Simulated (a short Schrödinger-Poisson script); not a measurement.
Structure: MOS inversion layer, ZrO2 on p-type GaAs, at 300 K.

| layer | material | thickness (nm) | Na (cm⁻³) |
|---|---|---|---|
| 1 | ZrO2 | 10.3 | - |
| 2 | GaAs | 1600 | 9.2e16 |

Constants are typed, rounded textbook-type inputs, not results; the design itself was drawn at random and stands for no fabricated device. ZrO2: permittivity 25, conduction-band edge (eV) 1.47, gap (eV) 5.7, electron mass (mₑ) 0.3. GaAs: permittivity 12.9, conduction-band edge (eV) 0, gap (eV) 1.424, Nv at 300 K (cm⁻³) 9e18.

Channel valleys (confinement mass, in-plane density-of-states mass, number): Γ 0.067, 0.067, 1. At the gate the conduction-band edge of layer 1 lies 2.03 eV − eVg above the Fermi level of the channel; the field vanishes at the back. Gaps are held at their typed values at every temperature. Mesh 0.03 nm at interfaces.

Solved with a short Schrödinger-Poisson script written for these runs: 1D Poisson equation in equilibrium, electrons quantum, Hartree (BenDaniel-Duke, 12 states a valley, the channel's in-plane mass for all, wave functions ending at the dielectric), parabolic valleys, classical holes, full ionisation, no traps, pinning or gate leakage.

Question: List the lowest subbands of each valley and their electrons at Vg = 1.35 V.

Answer: 
```
valley  subband  energy from the Fermi level (meV)  electrons (cm⁻²)  share (%)
------  -------  ---------------------------------  ----------------  ---------
Γ             0                             -118.8           3.33e12       91.1
Γ             1                               15.9           3.13e11        8.5
Γ             2                              105.2           1.22e10        0.3
```

All electrons: 3.66e12 cm⁻². Above a few 1e12 electrons/cm² a light Γ valley is non-parabolic and upper valleys begin to fill, which the model leaves out.
